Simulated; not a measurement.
The reference is PbTiO₃ in the cubic perovskite structure (space group Pm-3m, No. 221; a = 3.919 Å).

Method: DFT with PBEsol, PAW potentials and a 420 eV plane-wave cutoff, without spin-orbit coupling.

One change was made to it. Results:

```json
[
 {"quantity": "valley order (the lowest conduction-band minima on the path, energy above the VBM, named in the base's zone)", "base": "Γ 1.57 eV; a point along ⟨100⟩, about 0.1 Å⁻¹ from Γ 1.57 eV; X along ⟨100⟩ 1.57 eV; a point along ⟨111⟩, about 0.7 Å⁻¹ from Γ 2.60 eV", "after": "X along ⟨100⟩ 1.50 eV; a point along ⟨100⟩, about 0.7 Å⁻¹ from Γ 1.50 eV; a point along ⟨100⟩, about 0.6 Å⁻¹ from Γ 1.50 eV; a point along ⟨100⟩, about 0.5 Å⁻¹ from Γ 1.50 eV"},
 {"quantity": "width of the top valence band", "base": "1.34 eV", "after": "1.48 eV"}
]
```

Problem. Which of these changes matches the shifts?
A) pressure 22.5 GPa
B) pressure −1 GPa
C) pressure 9 GPa
D) pressure 0.9 GPa
E) pressure −2 GPa

Solution. C, pressure 9 GPa. For comparison, the valley order in the other runs: pressure 0.9 GPa gives Γ 1.56 eV; a point along ⟨100⟩, about 0.1 Å⁻¹ from Γ 1.56 eV; X along ⟨100⟩ 1.57 eV; a point along ⟨111⟩, about 0.7 Å⁻¹ from Γ 2.60 eV; pressure −2 GPa gives Γ 1.59 eV; a point along ⟨111⟩, about 0.7 Å⁻¹ from Γ 2.60 eV; pressure 22.5 GPa gives X along ⟨100⟩ 1.38 eV; a point along ⟨111⟩, about 0.7 Å⁻¹ from Γ 2.55 eV; pressure −1 GPa gives Γ 1.58 eV; a point along ⟨111⟩, about 0.7 Å⁻¹ from Γ 2.60 eV.

Spin-orbit coupling, missing from the scalar runs, can matter with Pb. The levels and masses belong to the bands next to the band gap. Load acts through the strain it causes; cell and atoms are relaxed under it. No phonon test of stability was made. No other phases were tried under pressure. The final runs are not spin-polarised. Many cubic perovskites are stable only at high temperature; tilts and polar distortions were not tested. This is not the structure that PbTiO3 has at room temperature and ambient pressure.
